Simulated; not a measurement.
Consider KCl in the rock salt structure (space group Fm-3m, No. 225; a = 6.3814 Å). Axes: x, y, z lie along the cube axes.

All numbers come from PBE (plane waves to 420 eV, PAW, spin-orbit coupling left out).

For the base:

Valence-band top at Γ: 0.00, 0.00, 0.00 eV
Electron mass: 0.45 mₑ (at Γ)

It is then changed as follows: the cell is compressed by 1.00 % along z with no lateral relaxation, atoms relaxed at fixed cell.

**Question.** What does the calculation give for the valence-band top at Γ, energy relative to the base and electron mass after the change?

**Answer.** The valence-band top at Γ (three highest levels, from the VBM) changes from 0.00, 0.00, 0.00 eV to 0.00, -0.01, -0.01 eV; the energy grows by 0.4 meV/atom; the electron mass stays 0.45 mₑ (at Γ).

The levels and masses belong to the bands next to the band gap. The cells carry an imposed strain or load. Effective masses come from finite differences of ±0.01 Å⁻¹. No phonon test of stability was made.

The program is a first-principles code.
